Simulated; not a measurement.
Antifluorite Na2O was calculated with B3LYP (VWN-RPA form) (PAW).

Numerical settings: plane-wave cutoff 460 eV, 8×8×8 k mesh, Fermi–Dirac smearing 0.01 eV, scalar-relativistic PAW data made under PBE.

The volume scan:

```tsv
V (Å³/atom)	E − E_lowest (meV/atom)	P (GPa)
13.379	6.13	2.920
13.731	1.46	1.365
14.105	0.00	-0.075
14.435	1.34	-1.189
14.787	5.12	-2.233
```

**Question.** Fit the third-order Birch–Murnaghan equation and give B0 and B′.

**Answer.** V0 = 14.083 Å³/atom, B0 = 50.9 GPa, B′ = 4.4 (fit to the energies at full precision).

Measured, for comparison: equilibrium volume per atom 14.25 Å³/atom (room temperature, not corrected to a static lattice; as tabulated in Shukla et al. (1998), arXiv:cond-mat/9803380). Computed (rounded) less measured: equilibrium volume per atom -1.2 %. A static lattice is as a rule a little smaller and stiffer than an uncorrected measurement, which narrows the difference in the equilibrium volume per atom and would widen misses of the other sign.

The computed numbers hold no vibrational or temperature effects.

Computing time: about 10 core-minutes (a rough figure).

The program is a quantum-chemistry and plane-wave code.
